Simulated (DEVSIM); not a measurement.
Structure: Al/ZrO2/SiO2/p-Si capacitor, at 250 K.

```
layer (left to right)  material  thickness (nm)  Na (cm⁻³)
---------------------  --------  --------------  ---------
1                          ZrO2            8.70          -
2                          SiO2           0.540          -
3                            Si             730     6.2e17
```

Metal gate on the left, work function 4.1 eV. Fixed charge at the semiconductor interface 1.4e12 cm⁻² (in units of +e); no interface traps.

This is a model device: material constants are rounded textbook-type values typed into the input, and sizes, dopings and lifetimes were drawn at random. Values at 300 K; Nc and Nv go as T^1.5, mobilities as T to minus their exponent, the gap by Varshni's rule with the affinity fixed.

```tsv
parameter	ZrO2	SiO2	Si
gap (eV)	5.7	9	1.124
affinity (eV)	2.6	0.9	4.05
permittivity	25	3.9	11.7
Nc (cm⁻³)	-	-	2.86e19
Nv (cm⁻³)	-	-	3.1e19
Varshni α (eV/K)	-	-	0.000473
Varshni β (K)	-	-	636
```

Simulated with DEVSIM: 1D Poisson equation in equilibrium, Boltzmann statistics, complete ionisation; no quantum confinement or tunnelling. Metal contacts follow the ideal Schottky-Mott rule: no Fermi-level pinning, no interface dipoles.

The temperature was swept, all else fixed.

```tsv
temperature (K)	threshold voltage (band bending 2φF) (V)	flat-band voltage (V)	minimum of the low-frequency capacitance (μF/cm²)
250	___	-1.13	___
300	0.06	-1.10	0.229
350	0.04	-1.06	0.238
400	0.00	-1.02	0.255
450	-0.03	-0.98	0.267
500	-0.07	-0.94	0.288
```

Task: Complete the blanks.

Result: 
- 250, threshold voltage (band bending 2φF) (V): 0.10
- 250, minimum of the low-frequency capacitance (μF/cm²): 0.218
